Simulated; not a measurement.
Take TiAl (space group P4/mmm, No. 123; relaxed with 0.1 eV smearing) as the base.

```xyz
2
Lattice="2.8239 0.0000 0.0000 0.0000 2.8239 0.0000 0.0000 0.0000 4.0746" Properties=species:S:1:pos:R:3 pbc="T T T"
Al     1.4119     1.4119     2.0373
Ti     0.0000     0.0000     0.0000
```

Cartesian axes are those of the cell as printed.

Method: PBE (PAW, without spin-orbit coupling), earlier PAW set.

Strains are applied to the cell and any free atomic positions relax.

One change was made to it. Results:

```json
[
 {"quantity": "shortest interatomic distance", "base": "2.824 Å", "after": "2.828 Å"},
 {"quantity": "pressure (mean of the normal stresses, compression positive)", "base": "0.0 GPa", "after": "-1.3 GPa"},
 {"quantity": "energy relative to the base (free energy F)", "base": "0 meV/atom", "after": "+5.9 meV/atom"}
]
```

Question: Which change produced these results?
A. strain tensor (xx, yy, zz, yz, xz, xy) = (+1.78, +0.49, −0.97, +1.20, +0.16, +0.06) %
B. uniaxial strain ε_zz = −0.91 %
C. isotropic strain +2.64 %

Answer: A, strain tensor (xx, yy, zz, yz, xz, xy) = (+1.78, +0.49, −0.97, +1.20, +0.16, +0.06) %. For comparison, the energy relative to the base in the other runs: uniaxial strain ε_zz = −0.91 % gives +0.7 meV/atom; isotropic strain +2.64 % gives +33 meV/atom.

No phonon test of stability was made. All final runs are without spin polarisation.
